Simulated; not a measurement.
A self-consistent single point of SiRu (P2_13, 8 atoms in the cell) with the unnamed code.

Method of the run: PBE (plane waves, PAW; the unnamed code).

The change in words: lattice scaled by 0.98. Reference geometry:
```
CELL_PARAMETERS angstrom
      4.79853     0.00000     0.00000
      0.00000     4.79853     0.00000
      0.00000     0.00000     4.79853
ATOMIC_POSITIONS crystal
  Si 0.16242 0.33758 0.66242
  Si 0.33758 0.66242 0.16242
  Si 0.66242 0.16242 0.33758
  Si 0.83758 0.83758 0.83758
  Ru 0.87059 0.62941 0.37059
  Ru 0.62941 0.37059 0.87059
  Ru 0.37059 0.87059 0.62941
  Ru 0.12941 0.12941 0.12941
```

Reference input (self-consistent single point, DFT, PBE, plane waves, default PAW files): kpoints.mp_grid.grid = 6 6 6; hamiltonian.xc = pbe; hamiltonian.pseudopotentials = {kind: paw} (the program's default PAW files); scf.occupations.method = fermi_dirac; scf.occupations.width = 0.02 eV. This run's input differs from it in these lines:

```diff
@@ -2,5 +2,5 @@
   lattice:
-    - [4.798534, 0.000000, 0.000000]
-    - [0.000000, 4.798534, 0.000000]
-    - [0.000000, 0.000000, 4.798534]
+    - [4.702563, 0.000000, 0.000000]
+    - [0.000000, 4.702563, 0.000000]
+    - [0.000000, 0.000000, 4.702563]
   atoms:
```

Log, with long lists cut:

```
SCF iter   1: F=—  HF=-26063.034463 eV  |F-HF|=—  |Δ(HF+E_count)|=         —  Δρ=1.04e-2  dr2=4.72e-2  ethr=1.77e-3  ⟨swp⟩=6.2  Hψ=4316  notcnv=0  defer=3
all-band conjugate gradients solve this SCF's bands
preconditioner: auto → Resta (q_TF=auto, 2.612 Å⁻¹)
SCF iter   2: F=—  HF=-26063.026561 eV  |F-HF|=—  |Δ(HF+E_count)|=   7.90e-3  Δρ=5.29e-3  dr2=1.27e-2  ethr=5.90e-5  ⟨swp⟩=2.0  Hψ=1556  notcnv=0  defer=60
SCF iter   3: F=—  HF=-26063.024460 eV  |F-HF|=—  |Δ(HF+E_count)|=   2.10e-3  Δρ=6.05e-4  dr2=2.09e-4  ethr=1.59e-5  ⟨swp⟩=2.8  Hψ=2043  notcnv=0  defer=60
SCF iter   4: F=—  HF=-26063.024444 eV  |F-HF|=—  |Δ(HF+E_count)|=   1.59e-5  Δρ=1.08e-4  dr2=1.03e-5  ethr=2.61e-7  ⟨swp⟩=2.6  Hψ=2052  notcnv=0  defer=60
SCF iter   5: F=—  HF=-26063.024426 eV  |F-HF|=—  |Δ(HF+E_count)|=   1.81e-5  Δρ=2.47e-5  dr2=3.81e-7  ethr=1.29e-8  ⟨swp⟩=2.0  Hψ=1651  notcnv=0  defer=60
SCF iter   6: F=-26063.024425 eV  HF=-26063.024425 eV  |F-HF|=1.39e-8  |Δ(HF+E_count)|=   1.45e-8  Δρ=6.06e-6  dr2=2.99e-8  ethr=1.25e-10  ⟨swp⟩=9.0  Hψ=4844  notcnv=0
SCF 1 converged in 6 iterations: F = -26063.024425 eV  dr2 = 2.99e-8
Free energy (F): -26063.024425 eV
Internal energy: -26063.024347 eV  (E = F + TS)
E sigma→0 (E₀):  -26063.024386 eV
Entropy (-TS):   -0.000078 eV (-0.010 meV/atom)
Fermi energy:    18.321701 eV
--- Forces (eV/Å), atoms counted from 1 ---
  atom   1  Si    -0.04346047     0.04346047    -0.04346047
  atom   2  Si     0.04346047    -0.04346047    -0.04346047
  atom   3  Si    -0.04346047    -0.04346047     0.04346047
  atom   4  Si     0.04346047     0.04346047     0.04346047
  atom   5  Ru    -0.07244211     0.07244211    -0.07244211
  atom   6  Ru     0.07244211    -0.07244211    -0.07244211
  atom   7  Ru    -0.07244211    -0.07244211     0.07244211
  atom   8  Ru     0.07244211     0.07244211     0.07244211
--- Stress (GPa, compression-positive) ---
        5.314536       0.000000       0.000000
        0.000000       5.314536      -0.000000
       -0.000000       0.000000       5.314536
  P = ⅓ Tr σ = 5.3145 GPa (53.145 kbar)
  The stress holds the Pulay correction. Without it, at fixed plane waves, as pw.x and ABINIT print it: P = 5.2539 GPa
```

The run converged in 6 iterations. Against the reference run the free energy drops by 10.8 meV/atom, the pressure goes from -8.77 to 5.31 GPa, the largest force goes from 0.255 to 0.125 eV/Å and the gap on the mesh goes from 0.255 to 0.273 eV.

The starting cell comes from a database of computed structures (which also holds hypothetical and non-ambient phases and stackings), without a prior relaxation at this level. Its lattice was rescaled by a random factor within 2.5 % of one. For this run, on top of that: lattice scaled by 0.98. Spin polarisation is off. With a pressure of about 5 GPa the cell is away from its equilibrium volume at this level. The unnamed code's pressure includes its estimate of the finite-basis (Pulay) stress.

Keys are those of the unnamed code.
